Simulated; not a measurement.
Given:

```
Ti2GeC
1.0
    2.99191    -0.00748     0.00015
   -1.50243     2.59851    -0.01779
    0.00064    -0.08634    12.87823
Ti Ge C
4 2 2
Cartesian
  1.49535   0.81918   7.59188
 -0.00524   1.68550   5.26871
 -0.00550   1.73034   1.14679
  1.49562   0.77434  11.71380
  1.48912   0.83952   3.21371
  0.00100   1.66516   9.64689
  0.00032  -0.04317   6.43912
  0.00000   0.00000   0.00000
```

No spin polarisation.

Calculations: PBEsol (plane waves to 420 eV, PAW, spin-orbit coupling left out). Γ-centred 17×17×4 mesh, Fermi–Dirac width 0.05 eV.

Question: Predict the band gap, pressure and space group.

Answer: The band gap comes out as zero, the pressure (mean of the normal stresses, compression positive) is 7.3 GPa and the space group is P-1 (No. 2).

The cells carry an imposed strain or load. Stability against distortions was not tested. The final runs are not spin-polarised. The cell was made from Ti2GeC (space group P6_3/mmc, No. 194; a cell from a computed database, its experimental status unchecked) by this change: strain tensor (xx, yy, zz, yz, xz, xy) = (−2.01, −1.87, −0.07, −0.67, +0.01, −0.25) %.

The program is an electronic-structure code.
